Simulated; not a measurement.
**S–S bond length (Å) in related cells**

A. FeS2 (Pa-3)
B. FeS2 (Pnnm)

Computed with an electronic-structure code (plane waves, PAW), the program's default PAW set. Each column's cells are at rest at that level. Cells are local rest points, mostly with their start's symmetry. The d electrons get no Hubbard U. Atoms count as bonded under 1.18 times the sum of their covalent radii (1.35 for H and a metal); two metal atoms count in their first shell alone, and not where both have two or more other neighbours. Mean, with the range where bonds differ.

| system | PBE |
|---|---|
| A | 2.197 |
| B | 2.275 |

With PBE the value of B exceeds that of A by 0.078 Å.

The program is a code for electronic structure.
